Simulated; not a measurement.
A geometry from early in the relaxation of the (10-10) surface of beta Si3N4 in its 1x1 cell (cut with top plane Si, bottom plane Si), outermost plane spacing 0.48 Å in the ideal cut (one of several cuts of this face).

```
CELL_PARAMETERS angstrom
      2.92660     0.00000     0.00000
      0.00000     7.66371     0.00000
      0.00000     0.00000    28.50000
ATOMIC_POSITIONS crystal
  Si 0.25000 0.48770 0.29798
  N  0.75000 0.00357 0.30493
  N  0.75000 0.37787 0.30576
  N  0.25000 0.68795 0.31171
  Si 0.75000 0.81417 0.32811
  Si 0.75000 0.16284 0.34169
  N  0.25000 0.19189 0.37598
  N  0.75000 0.80692 0.39038
  Si 0.25000 0.81492 0.42417
  Si 0.25000 0.21093 0.43701
  N  0.75000 0.31958 0.45353
  N  0.25000 0.63379 0.46103
  N  0.25000 0.00034 0.46021
  Si 0.75000 0.52733 0.47883
  Si 0.25000 0.97267 0.52117
  N  0.75000 0.49966 0.53979
  N  0.75000 0.86620 0.53897
  N  0.25000 0.18042 0.54647
  Si 0.75000 0.28907 0.56299
  Si 0.75000 0.68508 0.57583
  N  0.25000 0.69308 0.60962
  N  0.75000 0.30811 0.62402
  Si 0.25000 0.33715 0.65831
  Si 0.25000 0.68583 0.67189
  N  0.75000 0.81205 0.68829
  N  0.25000 0.12213 0.69424
  N  0.25000 0.49643 0.69507
  Si 0.75000 0.01230 0.70202
```

Set-up: 28 atoms, N16Si12, 12.0 Å thick at the start; mesh 9x4x1; 0.025 eV smearing; dipole correction on; one frame; start symmetry kept, larger cells not searched; no spin, no spin-orbit, no U.

Question: Which of the free atoms feel forces over three tenths of the largest in PBE, and what are they?

Answer: 

| atom | Fx (eV/Å) | Fy | Fz |
|---|---|---|---|
| Si1 | 0.00 | -3.15 | 1.31 |
| Si28 | 0.00 | 3.15 | -1.31 |
| N4 | 0.00 | 2.72 | 0.35 |
| N25 | 0.00 | -2.72 | -0.35 |
| N2 | 0.00 | 0.62 | -1.09 |
| N27 | 0.00 | -0.62 | 1.09 |
| Si5 | 0.00 | -1.18 | 0.32 |
| Si24 | 0.00 | 1.18 | -0.32 |
| Si6 | 0.00 | 1.12 | 0.41 |
| Si23 | 0.00 | -1.11 | -0.41 |
